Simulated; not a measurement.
Surface: Si(100) 2x1 dimer surface, one row of 4 dimers, 5 layers, bottom layer H-capped and fixed, every top atom capped by H; cell 7.7 x 15.3 Å; about 5 Å thick over the host's atoms, 24 atoms held; the lower dihydride is canted and the layers over it are shifted sideways by a few tenths of an Å, alike in all states. Level of theory: PBE-D3(BJ) (plane waves to 420 eV, PAW). Sampling: 2x1x1 k points. The slab states were run without spin polarisation. No spin-orbit coupling. Slab thickness, cell and mesh are as stated and are not converged limits. No zero-point or entropy terms are included. Each state was relaxed from one prepared geometry.

One HfCl4 a cell is brought to Si(100)-2x1:H. Relaxed result near the molecule:

| atom | x (Å) | y (Å) | z (Å) |
|---|---|---|---|
| H(31) | 4.654 | 4.412 | 8.995 |
| H(60) | 4.601 | 8.290 | 8.971 |
| H(61) | 8.794 | 8.298 | 9.007 |
| H(63) | 4.655 | 12.175 | 8.996 |
| Hf(a0) | 4.248 | 8.273 | 11.310 |
| Cl(a1) | 3.142 | 10.240 | 10.739 |
| Cl(a2) | 3.077 | 6.351 | 10.715 |
| Cl(a3) | 4.115 | 8.261 | 13.618 |
| Cl(a4) | 6.547 | 8.230 | 10.923 |

**Question.** What is the adsorption energy against the free HfCl4 and the slab before, and how much of it is dispersion?

**Answer.** -0.51 eV (negative: bound); the D3 term gives -0.56 eV of it. Its closest contacts to the rest of the cell: Hf(a0)...H(60) 2.37 Å, Cl(a4)...H(60) 2.76 Å, Cl(a4)...H(61) 2.95 Å.
